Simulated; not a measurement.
AlAs under load (space group I-4m2), PBEsol with spin-orbit coupling, rigid bands. Condition of this run: biaxial stress xx = yy = 2 GPa (compression positive) (the target of the relaxation). Band gap 1.10 eV, N_c = 1.16e19 cm⁻³ and N_v = 8.05e18 cm⁻³ at 300 K, conductivity masses along z (a = (0.00, 2.79, 2.89) Å; b = (2.79, 0.00, 2.89) Å; c = (2.79, 2.79, 0.00) Å) of 0.258 mₑ (electrons) and 0.670 mₑ (holes). Take k_BT = 0.02585 eV.

Q: Find the intrinsic carrier density and the intrinsic Fermi level.

A: n_i = √(N_c N_v) exp(−E_g/2k_BT) = 9.66e18 × exp(−21.27) = 5.6e9 cm⁻³. The level lies (k_BT/2) ln(N_v/N_c) = -5 meV from mid-gap (positive towards the conduction band). Each 0.1 eV added to the gap lowers n_i by a factor of 6.9.

Q: What thermal injection velocity √(2k_BT/πm) limits a ballistic channel along the direction named?

A: 1.06e7 cm/s for electrons and 6.57e6 cm/s for holes, a ratio of √(m_h/m_e) = 1.61, for dilute carriers.

Q: A film of it is 2 nm thick, with its normal along the direction named. Estimate the confinement energies in an infinite well.

A: ħ²π²/(2m t²) = 0.376 eV·nm²/(m/mₑ × t²) gives 364 meV for electrons and 140 meV for holes, so the gap would widen to about 1.60 eV. Finite barriers and nonparabolic bands lower this, and with several valleys or bands the heaviest mass along the normal sets the lowest level, not this average.

Rigid bands with the computed gap; masses take one relaxation time for all states.
